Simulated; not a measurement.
Take TiAl$_{3}$ (space group I4/mmm, No. 139) as the base.

```
CELL_PARAMETERS angstrom
     -1.90810     1.90810     4.27565
      1.90810    -1.90810     4.27565
      1.90810     1.90810    -4.27565
ATOMIC_POSITIONS crystal
  Al 0.50000 0.50000 0.00000
  Al 0.75000 0.25000 0.50000
  Al 0.25000 0.75000 0.50000
  Ti 0.00000 0.00000 0.00000
```

Cartesian axes are those of the cell as printed.

Calculations: PBEsol/PAW, no spin-orbit coupling.

Base values:

The shortest interatomic distance is 2.698 Å and the pressure is 0.0 GPa.

It is then changed as follows: tensile biaxial strain of 3.50 % in the plane normal to [001], as in epitaxy on a mismatched substrate; the out-of-plane cell vector and the atoms relax.

Q: What does the calculation give for the pressure after the change?

A: The pressure (mean of the normal stresses, compression positive) goes from zero to -5.3 GPa.

Without a gap, meshes like the base's 17×17×17 leave anisotropic stresses uncertain by several tenths of a GPa, and small strain energies with them. No phonon test of stability was made. The final runs are not spin-polarised.
